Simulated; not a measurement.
Consider AlN in the wurtzite structure (space group P6_3mc, No. 186; a = 3.1138 Å, c = 4.9836 Å).

Perturbation: every N is replaced by As, then cell and atoms are relaxed.

Levels (PAW): PBEsol (420 eV, without spin-orbit coupling); r2SCAN (500 eV, no spin-orbit coupling); HSE06 (420 eV, without spin-orbit coupling).

One geometry, relaxed with PBEsol, under each level:

```csv
level,band gap,lowest conduction level above the VBM at special points,pressure
PBEsol,1.64 eV,M 1.66 eV; Γ 1.72 eV; L 1.86 eV; K 2.08 eV,0.00 GPa
r2SCAN,2.13 eV,M 2.13 eV; Γ 2.30 eV; L 2.36 eV; K 2.51 eV,0.17 GPa
HSE06,2.41 eV,M 2.41 eV; Γ 2.54 eV; L 2.63 eV,–
```

Single points use the geometry relaxed with PBEsol. Their cutoffs differ, which shifts pressures a little. The hybrid gap comes from the SCF mesh plus the semilocal run's edge points and a few special points and is an upper bound. No phonon test of stability was made. For AlAs in this form, whether it has been made was not checked. This is not the structure that AlAs has at room temperature and ambient pressure.
